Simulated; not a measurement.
Input:

End structure of monolayer 1T SnS2:

```
CELL_PARAMETERS angstrom
      3.70114     0.00000     0.00000
     -1.85057     3.20528     0.00000
      0.00000     0.00000    22.00000
ATOMIC_POSITIONS crystal
  Sn 0.00000 0.00000 0.50000
  S  0.33333 0.66667 0.56720
  S  0.66667 0.33333 0.43280
```

Set-up: 3 atoms; mesh 12x12x1; 0.025 eV smearing; dipole correction on; single point; on the structure that PBE left under its start's symmetry; no spin, no spin-orbit, no U.

Task: Give the gap of the slab on its k-mesh at the level r2SCAN, at the PBE geometry.

Result: 1.89 eV

Task: What is the computed highest filled level below the top vacuum level (r2SCAN, at the PBE geometry)?

Result: 7.15 eV
